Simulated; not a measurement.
End structure of H on the 1x1 (110) surface of bcc Mo, one in a 2x2 cell, started at the site 'hollow Mo-Mo-Mo':

```yaml
crystal:
  lattice:
    - [5.47470, 0.00000, 0.00000]
    - [-1.82490, 5.16159, 0.00000]
    - [0.00000, 0.00000, 26.00000]
  atoms:
    - { symbol: Mo, position: [0.25000, 0.25000, 0.37429] }
    - { symbol: Mo, position: [0.25000, 0.75000, 0.37429] }
    - { symbol: Mo, position: [0.75000, 0.25000, 0.37429] }
    - { symbol: Mo, position: [0.75000, 0.75000, 0.37429] }
    - { symbol: Mo, position: [0.00000, 0.00000, 0.45665] }
    - { symbol: Mo, position: [0.00000, 0.50000, 0.45665] }
    - { symbol: Mo, position: [0.50000, 0.00000, 0.45665] }
    - { symbol: Mo, position: [0.50000, 0.50000, 0.45665] }
    - { symbol: Mo, position: [0.25010, 0.24990, 0.54334] }
    - { symbol: Mo, position: [0.24970, 0.74945, 0.54346] }
    - { symbol: Mo, position: [0.75055, 0.25030, 0.54346] }
    - { symbol: Mo, position: [0.75109, 0.74891, 0.54281] }
    - { symbol: Mo, position: [0.00229, 0.99634, 0.62667] }
    - { symbol: Mo, position: [0.99739, 0.50261, 0.62654] }
    - { symbol: Mo, position: [0.50278, 0.99722, 0.62529] }
    - { symbol: Mo, position: [0.50366, 0.49771, 0.62667] }
    - { symbol: H, position: [0.17798, 0.32202, 0.66811] }
```

Slab: 17 atoms, 6.5 Å thick at the start under the adsorbate (thin: gaps and levels are the slab's own); k 6x6x1, smearing 0.1 eV, dipole-corrected; 8 atoms held, the rest relaxed; held to the start's symmetry, so lower structures may exist; no spin, no spin-orbit, no U, no dispersion correction. At the end it is bonded to 3 Mo. In PBE it is, or lies within 0.03 eV of, the lowest of the starts that converged.

A negative adsorption energy means that the adsorbate is more stable on the surface than in its reference.

Q: What work function of the top face does PBE give?

A: 4.59 eV

Q: What adsorption energy against ½ H2(g) does PBE give?

A: -0.75 eV

Q: What is the computed change of the step from the bottom to the top vacuum level, against the clean slab (PBE)?

A: 0.023 eV
